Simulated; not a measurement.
Start of a relaxation of an armchair WS2 nanoribbon, N = 15, bare edges:

```
CELL_PARAMETERS angstrom
     33.50000     0.00000     0.00000
      0.00000    14.50000     0.00000
      0.00000     0.00000     5.50792
ATOMIC_POSITIONS crystal
  S  0.16776 0.39264 0.66667
  W  0.16776 0.50000 0.33333
  S  0.16776 0.60736 0.66667
  S  0.21522 0.39264 0.16667
  W  0.21522 0.50000 0.83333
  S  0.21522 0.60736 0.16667
  S  0.26269 0.39264 0.66667
  W  0.26269 0.50000 0.33333
  S  0.26269 0.60736 0.66667
  S  0.31015 0.39264 0.16667
  W  0.31015 0.50000 0.83333
  S  0.31015 0.60736 0.16667
  S  0.35761 0.39264 0.66667
  W  0.35761 0.50000 0.33333
  S  0.35761 0.60736 0.66667
  S  0.40507 0.39264 0.16667
  W  0.40507 0.50000 0.83333
  S  0.40507 0.60736 0.16667
  S  0.45254 0.39264 0.66667
  W  0.45254 0.50000 0.33333
  S  0.45254 0.60736 0.66667
  S  0.50000 0.39264 0.16667
  W  0.50000 0.50000 0.83333
  S  0.50000 0.60736 0.16667
  S  0.54746 0.39264 0.66667
  W  0.54746 0.50000 0.33333
  S  0.54746 0.60736 0.66667
  S  0.59493 0.39264 0.16667
  W  0.59493 0.50000 0.83333
  S  0.59493 0.60736 0.16667
  S  0.64239 0.39264 0.66667
  W  0.64239 0.50000 0.33333
  S  0.64239 0.60736 0.66667
  S  0.68985 0.39264 0.16667
  W  0.68985 0.50000 0.83333
  S  0.68985 0.60736 0.16667
  S  0.73731 0.39264 0.66667
  W  0.73731 0.50000 0.33333
  S  0.73731 0.60736 0.66667
  S  0.78478 0.39264 0.16667
  W  0.78478 0.50000 0.83333
  S  0.78478 0.60736 0.16667
  S  0.83224 0.39264 0.66667
  W  0.83224 0.50000 0.33333
  S  0.83224 0.60736 0.66667
```

Method: PBE (plane waves to 420 eV, PAW). Mesh 1×1×6. No spin polarisation, so a magnetic state wasn't tested. Isolated but for its images some 11 Å away. An idealised model, cut from the flat sheet. Values not marked SOC lack spin–orbit coupling. Fermi–Dirac width 0.02 eV. Atoms and the period are free.

**Question.** What does it relax into, and how much energy is released?

**Answer.** The free energy falls by 1.289 eV a period.

```
CELL_PARAMETERS angstrom
     33.50000     0.00000     0.00000
      0.00000    14.50000     0.00000
      0.00000     0.00000     5.50024
ATOMIC_POSITIONS crystal
  S  0.16390 0.39034 0.65605
  W  0.17491 0.50000 0.36568
  S  0.16390 0.60966 0.65605
  S  0.21524 0.38723 0.15749
  W  0.21137 0.50000 0.84434
  S  0.21524 0.61277 0.15749
  S  0.26077 0.39435 0.66730
  W  0.26178 0.50000 0.32527
  S  0.26077 0.60565 0.66730
  S  0.30983 0.39132 0.16683
  W  0.30967 0.50000 0.83425
  S  0.30983 0.60868 0.16683
  S  0.35700 0.39132 0.66705
  W  0.35722 0.50000 0.33393
  S  0.35700 0.60868 0.66705
  S  0.40484 0.39165 0.16682
  W  0.40468 0.50000 0.83277
  S  0.40484 0.60835 0.16682
  S  0.45236 0.39154 0.66692
  W  0.45245 0.50000 0.33334
  S  0.45236 0.60846 0.66692
  S  0.50000 0.39147 0.16681
  W  0.50000 0.50000 0.83338
  S  0.50000 0.60853 0.16681
  S  0.54764 0.39154 0.66692
  W  0.54755 0.50000 0.33334
  S  0.54764 0.60846 0.66692
  S  0.59516 0.39165 0.16682
  W  0.59532 0.50000 0.83277
  S  0.59516 0.60835 0.16682
  S  0.64300 0.39132 0.66705
  W  0.64278 0.50000 0.33393
  S  0.64300 0.60868 0.66705
  S  0.69017 0.39132 0.16683
  W  0.69033 0.50000 0.83425
  S  0.69017 0.60868 0.16683
  S  0.73923 0.39435 0.66730
  W  0.73822 0.50000 0.32527
  S  0.73923 0.60565 0.66730
  S  0.78476 0.38723 0.15749
  W  0.78863 0.50000 0.84434
  S  0.78476 0.61277 0.15749
  S  0.83610 0.39034 0.65605
  W  0.82509 0.50000 0.36568
  S  0.83610 0.60966 0.65605
```
